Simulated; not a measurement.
# MgSe: response to strain

Start from MgSe in the rock salt structure (space group Fm-3m, No. 225; a = 5.4724 Å). Axes: x, y, z lie along the cube axes.

Strains are applied to the cell and any free atomic positions relax; under biaxial strain the out-of-plane vector relaxes too.

All numbers come from r2SCAN (plane waves to 500 eV, PAW, no SOC).

| biaxial strain, plane normal [111], relaxed out of plane (%) | out-of-plane strain (%) |
|---|---|
| -2.5 | 1.30 |
| -2.08 | 1.08 |
| -1.67 | 0.87 |
| -1.25 | ? |
| -0.83 | 0.43 |
| -0.42 | 0.21 |
| 0 | 0.00 |

Q: Fit ε⊥ = −νε + γε² (strains in %) to the rows shown and predict the withheld row.

A: Least squares on the printed values gives ν = 0.52 (the biaxial Poisson response) and γ = 0.002 (largest residual 0.01 %); this predicts 0.65 %, and the run gives 0.64 %, in agreement.

Whether these cells are dynamically stable was not tested.

The program is a code for electronic structure.
